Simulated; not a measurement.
ErPd₃ (Pm-3m, No. 221) was calculated with LDA (PAW).

Run with plane-wave cutoff 520 eV, 14×14×14 k mesh, Fermi–Dirac smearing 0.05 eV, spin-polarised with parallel moments, scalar-relativistic PAW data made under PBE.

Cell (relaxed at this level):

```yaml
crystal:
  lattice:
    - [3.99738, 0.00000, 0.00000]
    - [0.00000, 3.99738, 0.00000]
    - [0.00000, 0.00000, 3.99738]
  atoms:
    - { symbol: Er, position: [0.00000, 0.00000, 0.00000] }
    - { symbol: Pd, position: [0.00000, 0.50000, 0.50000] }
    - { symbol: Pd, position: [0.50000, 0.00000, 0.50000] }
    - { symbol: Pd, position: [0.50000, 0.50000, 0.00000] }
```

### Question
Give the computed bulk modulus.

### Answer

- bulk modulus = 161 GPa

The run finds no gap.

Note: the magnetic order was assumed, not searched for or taken from measurement; the bulk modulus is −V dP/dV from two relaxed cells at ±2 % in volume; the 4f shell is treated without U or exact exchange, so its levels and filling can be wrong.

The run started spin-polarised and ended ferromagnetic, with 2.95 μB per cell.

Spin–orbit coupling is not included.
